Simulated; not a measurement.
A bare Na wire, 9 atoms a period, was set up along [110] of bcc Na but relaxed to a bcc-like stacking along [001], with a period of 3.91 Å. In this relaxed wire, spin-degenerate bands cross the Fermi level 6 times between Γ and the zone edge.

The numbers are results of PBE (plane waves to 420 eV, PAW), not measurements. Mesh 1×1×12. No spin polarisation. Periodic along z alone, with about 9 to 11 Å of vacuum beside it. An idealised model, cut from the bulk lattice and then relaxed, its length included. It keeps the symmetry and the number of atoms a period of its start, so it need not be a minimum against all distortions.

Q: What are the conductance and the two-terminal resistance of a perfect, endless piece?

A: Each crossing on the half of the zone with k > 0 has a partner at −k, so it gives one mode in each direction. Counting spin there are 12 modes, each carrying e²/h = 38.74 μS. G = 12 × 38.74 = 464.9 μS and R = 1/G = 2.15 kΩ, whatever the length. Scattering by phonons, roughness and contacts can only raise R.
